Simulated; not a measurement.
# A computed series for Tl: pressure series

The reference is Tl in the hcp (Mg type) structure (space group P6_3/mmc, No. 194; a = 3.4583 Å, c = 5.5234 Å).

Cell and atoms are relaxed at each pressure.

Level of theory: PBEsol/PAW, without spin-orbit coupling.

```tsv
change	volume per atom	c/a ratio
base	28.60 Å³	1.597
pressure −2 GPa	30.49 Å³	1.592
pressure −1 GPa	29.39 Å³	1.599
pressure 0.9 GPa	27.89 Å³	1.605
pressure 2.1 GPa	27.15 Å³	1.608
pressure 4.5 GPa	25.95 Å³	1.615
pressure 9 GPa	24.33 Å³	1.623
pressure 15 GPa	22.83 Å³	1.631
pressure 22.5 GPa	21.50 Å³	1.636
pressure 30 GPa	20.49 Å³	1.638
```

Load acts through the strain it causes; cell and atoms are relaxed under it. No phonon test of stability was made. No other phases were tried under pressure.
